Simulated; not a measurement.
# Ag, response to strain

The parent structure is Ag in the fcc (Cu type) structure (space group Fm-3m, No. 225; relaxed with 0.1 eV smearing).

```
CELL_PARAMETERS angstrom
      0.00000     2.07416     2.07416
      2.07416     0.00000     2.07416
      2.07416     2.07416     0.00000
ATOMIC_POSITIONS crystal
  Ag 0.00000 0.00000 0.00000
```

Cartesian axes are those of the cell as printed.

Strains are applied to the cell and any free atomic positions relax; under biaxial strain the out-of-plane vector relaxes too.

Calculations: PBE/PAW, no spin-orbit coupling.

Notes on the quantities. energy relative to the base: free energy F.

```tsv
biaxial strain, plane normal [001], relaxed out of plane (%)	energy relative to the base (meV/atom)
0	0.0
0.5	?
1	0.7
1.5	1.6
2	2.7
2.5	4.1
3	5.7
```

### Question
Fit ΔE = Aε² + Bε³ (ε in %) to the rows shown and predict the withheld row.

### Answer
Least squares on the printed values gives A = 0.767 and B = -0.045 meV/atom (largest residual 0.0 meV/atom); this predicts 0.2 meV/atom, and the run gives 0.2 meV/atom, in agreement.

No phonon test of stability was made.
